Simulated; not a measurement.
The complex Al vacancy + Sc on the Al site in fcc Al (the Al site; Al 2.86 Å away) and its isolated parts, neutral cells.

These are PBE, PAW (plane waves to 420 eV) values and carry that method's errors. Set-up: 108-site cell; 4×4×4 shifted k-points; finite-size errors of tenths of an eV; the relaxation kept the symmetry of the starting site.

| defect | charge | E_f, elements as references (eV) |
|---|---|---|
| Al vacancy | 0 | 0.58 |
| Sc on the Al site | 0 | -1.06 |
| Al vacancy + Sc on the Al site | 0 | -0.40 |

Binding energy, the parts less the complex: 0.58 + -1.06 − (-0.40) = -0.08 eV, within the error of this cell, so no clear binding.
